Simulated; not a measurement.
**(Ga,Al)2O3: Al3GaO6**

A 40-atom cell of (Ga,Al)2O3 started in the beta-gallia structure, site fractions Ga 0.250, Al 0.750, short-range order -0.17 in the first shell of the mixed sites (0 is random, a negative value favours unlike neighbours), space group P2/c at the end, an ordered arrangement that its symmetry holds.

The mixing enthalpy is taken against the end members in the beta-gallia type (which need not be the stable form of Al2O3), relaxed in the same cell and mesh.

All values below come from PBE (plane waves to 420 eV, PAW). Scalar-relativistic, without spin–orbit coupling; PBE gaps are too small against experiment. Its k-point mesh 4×2×4, Fermi–Dirac width 0.01 eV.

- volume per atom: 9.92 Å³
- Al–O bonds: 1.907 Å on average, from 1.772 to 2.038 (64)
- Ga–O bonds: 1.857 Å on average, from 1.841 to 1.885 (16)
- mixing enthalpy per site of the mixed sublattice: -6 meV
- departure of the mean lattice parameter from Vegard's line: -0.2 %
- PBE gap over the mesh and listed points off it: 3.62 eV

```
CELL_PARAMETERS angstrom
      0.00000    -5.92981     0.00000
     11.68700     0.00000    -2.92373
     -0.00964     0.00000     5.72950
ATOMIC_POSITIONS crystal
  Ga 0.00018 0.08998 0.79591
  Al 0.49985 0.09136 0.79680
  Al 0.25015 0.59136 0.79680
  Ga 0.74982 0.58998 0.79591
  Ga 0.00018 0.91002 0.20409
  Al 0.49985 0.90864 0.20320
  Al 0.25015 0.40864 0.20320
  Ga 0.74982 0.41002 0.20409
  Al 0.00244 0.65865 0.31795
  Al 0.49757 0.65889 0.31714
  Al 0.25243 0.15889 0.31714
  Al 0.74756 0.15865 0.31795
  Al 0.00244 0.34135 0.68205
  Al 0.49757 0.34111 0.68286
  Al 0.25243 0.84111 0.68286
  Al 0.74756 0.84135 0.68205
  O  0.99944 0.16285 0.11826
  O  0.50058 0.16196 0.10851
  O  0.24942 0.66196 0.10851
  O  0.75056 0.66285 0.11826
  O  0.99944 0.83715 0.88174
  O  0.50058 0.83804 0.89149
  O  0.24942 0.33804 0.89149
  O  0.75056 0.33715 0.88174
  O  0.00151 0.17517 0.56018
  O  0.49847 0.17398 0.56887
  O  0.25153 0.67398 0.56887
  O  0.74849 0.67517 0.56018
  O  0.00151 0.82483 0.43982
  O  0.49847 0.82602 0.43113
  O  0.25153 0.32602 0.43113
  O  0.74849 0.32483 0.43982
  O  0.00907 0.49818 0.25912
  O  0.49090 0.49833 0.25798
  O  0.25910 0.99833 0.25798
  O  0.74093 0.99818 0.25912
  O  0.00907 0.50182 0.74088
  O  0.49090 0.50167 0.74202
  O  0.25910 0.00167 0.74202
  O  0.74093 0.00182 0.74088
```
